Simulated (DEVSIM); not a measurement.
System: TiN/ZrO2/SiO2/n-Si capacitor, at 300 K.

```
layer (left to right)  material  thickness (nm)  Nd (cm⁻³)
---------------------  --------  --------------  ---------
1                          ZrO2            25.0          -
2                          SiO2            1.30          -
3                            Si             570       1e18
```

Metal gate on the left, work function 4.7 eV. Fixed charge at the semiconductor interface -1.4e11 cm⁻² (in units of +e); no interface traps.

Constants are typed, rounded textbook-type inputs, not results; the design itself was drawn at random and stands for no fabricated device. Values at 300 K; Nc and Nv go as T^1.5, mobilities as T to minus their exponent, the gap by Varshni's rule with the affinity fixed.

```
parameter         ZrO2  SiO2        Si
----------------  ----  ----  --------
gap (eV)           5.7     9     1.124
affinity (eV)      2.6   0.9      4.05
permittivity        25   3.9      11.7
Nc (cm⁻³)            -     -   2.86e19
Nv (cm⁻³)            -     -    3.1e19
Varshni α (eV/K)     -     -  0.000473
Varshni β (K)        -     -       636
```

DEVSIM, 1D Poisson equation in equilibrium, Boltzmann statistics, complete ionisation; no quantum confinement or tunnelling. Metal contacts follow the ideal Schottky-Mott rule: no Fermi-level pinning, no interface dipoles.

The temperature was swept, all else fixed.

```json
[
 {"temperature (K)": "250", "minimum of the low-frequency capacitance (μF/cm²)": "0.216", "flat-band voltage (V)": "0.62"},
 {"temperature (K)": "300", "minimum of the low-frequency capacitance (μF/cm²)": "0.218", "flat-band voltage (V)": "0.60"},
 {"temperature (K)": "350", "minimum of the low-frequency capacitance (μF/cm²)": "0.228", "flat-band voltage (V)": "0.58"},
 {"temperature (K)": "400", "minimum of the low-frequency capacitance (μF/cm²)": "0.236", "flat-band voltage (V)": "0.55"},
 {"temperature (K)": "450", "minimum of the low-frequency capacitance (μF/cm²)": "0.244", "flat-band voltage (V)": "0.53"},
 {"temperature (K)": "500", "minimum of the low-frequency capacitance (μF/cm²)": "…", "flat-band voltage (V)": "0.51"}
]
```

### Question
Complete the blanks.

### Answer

- 500, minimum of the low-frequency capacitance (μF/cm²): 0.259
